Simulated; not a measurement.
The reference is CsPbBr$_{3}$ in the cubic perovskite structure (space group Pm-3m, No. 221; a = 6.003 Å). Axes: x, y, z lie along the cube axes.

Structures relaxed with PBE, PAW, 420 eV (scalar-relativistic without spin-orbit coupling).

Base:

Simulated powder pattern, Co Kα, λ = 1.79026 Å (kinematic, ideal powder, no thermal factors, no anomalous dispersion; the 10 strongest lines at most, above 2 %, up to 2θ = 90°):

| 2θ (°) | I/Imax (%) | hkl |
|---|---|---|
| 17.15 | 38 | (100) |
| 24.35 | 89 | (110) |
| 34.70 | 100 | (200) |
| 38.96 | 21 | (210) |
| 42.85 | 43 | (211) |
| 49.89 | 73 | (220) |
| 56.27 | 20 | (310) |
| 62.20 | 26 | (222) |
| 67.83 | 23 | (321) |
| 83.65 | 35 | (420) |

Modification: tensor shear ε_yz = −2.76 % (engineering shear γ = -0.0552), atoms relaxed at fixed cell.

How do the reflections move or split?


Simulated powder pattern, Co Kα, λ = 1.79026 Å (kinematic, ideal powder, no thermal factors, no anomalous dispersion; the 10 strongest lines at most, above 2 %, up to 2θ = 90°):

```csv
2θ (°),I/Imax (%),hkl
17.17,38,(010)
23.69,24,(0 1 -1)
24.36,89,(110)
25.05,21,(011)
34.70,50,(200)
34.74,100,(020)
42.06,23,(1 2 -1)
43.71,20,(121)
49.92,73,(220)
60.98,20,(2 2 -2)
```

The indices refer to the base's conventional cell; one index is shown for lines that coincide. The space group is now Cmmm (No. 65).

The cells carry an imposed strain or load. Stability against distortions was not tested. Many cubic perovskites are stable only at high temperature; tilts and polar distortions were not tested. This is not the structure that CsPbBr3 has at room temperature and ambient pressure.
